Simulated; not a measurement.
Base system: ScAl$_{3}$ in the Cu3Au type structure (space group Pm-3m, No. 221; a = 4.1067 Å; relaxed with 0.1 eV smearing). Axes: x, y, z lie along the cube axes.

Method: PBE, PAW, cutoff 420 eV, no spin-orbit coupling.

A first run, uniaxial strain ε_xx = +1.66 %, gives secant values C11 ≈ 170 GPa and C12 ≈ 37 GPa from its stress. A second run applies uniaxial stress, 3 GPa tension along x.

**Question.** What does linear elasticity predict for Young's modulus in the second run, and what does the run give?

**Answer.** Linear elasticity: (C11 − C12)(C11 + 2 C12)/(C11 + C12) = 160 GPa. The run gives 160 GPa; any difference comes from nonlinear terms at these strains and numerical noise.

Beyond what the load breaks, stability against distortions was not tested. The final runs are not spin-polarised.
